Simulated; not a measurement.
Functionals compared on the (010) surface of C49 TiSi2 in its 1x1 cell (cut with top plane Ti, bottom plane Ti), outermost plane spacing 0.60 Å in the ideal cut, with 1 Ti a cell over the bulk's ratio, in the program (plane waves, PAW). The structure was relaxed with PBE; the other rows are single points on it. Cutoff 420 eV (500 eV for r2SCAN).

Model: 10-atom slab, Si6Ti4, 9.6 Å thick at the start (thin: gaps and levels are the slab's own), 11x11x1 mesh, Fermi-Dirac 0.1 eV, dipole correction, all atoms relaxed; held to the start's symmetry, so lower structures may exist; no spin, no spin-orbit, no U. These notes are the PBE run's.

```json
[
 {"functional": "PBE", "work function of the top face (eV)": "3.64", "rough cost of the single point": "–"},
 {"functional": "LDA", "work function of the top face (eV)": "3.92", "rough cost of the single point": "very roughly 40 core-seconds"},
 {"functional": "PBEsol", "work function of the top face (eV)": "(withheld)", "rough cost of the single point": "around 50 core-seconds (rough)"},
 {"functional": "RPBE", "work function of the top face (eV)": "3.51", "rough cost of the single point": "about 40 core-seconds (a rough figure)"},
 {"functional": "r2SCAN", "work function of the top face (eV)": "3.63", "rough cost of the single point": "very roughly 90 core-seconds"}
]
```

Q: Fill in the missing entries.

A: 
- PBEsol, work function of the top face (eV): 3.71

The program is a first-principles code.
